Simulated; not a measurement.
## Cell size and the alloy GeSi3 ((Si,Ge))

Plane-wave PAW runs of the program at PBE (with D3(BJ) for the tetradymite and GeS types), 420 eV, without spin–orbit coupling; cells and atoms relaxed; mixing enthalpies per site of the (first) mixed sublattice against end members in the same cell and mesh; gaps on sampled points. End members are held in the type of the alloy, stable or not. The 16- and 32-atom cells are special quasirandom structures, the 64-atom cell is one random draw, and the k-meshes differ (4×4×4, 3×3×3 and a shifted 2×2×2), so small differences between rows mix size, arrangement and sampling. The cost of a cell grows about as the cube of its size, less what the coarser mesh gives back.

```tsv
atoms	first-shell order (0 is random)	mixing enthalpy (meV)	gap (eV)
(1) 16	0.00	14	0.51
(2) 32	0.00	12	0.58
(3) 64	+0.04	[?]	[?]
```

Problem. Complete the blanks.

Solution. 
- (3) 64, mixing enthalpy (meV): 12
- (3) 64, gap (eV): 0.54
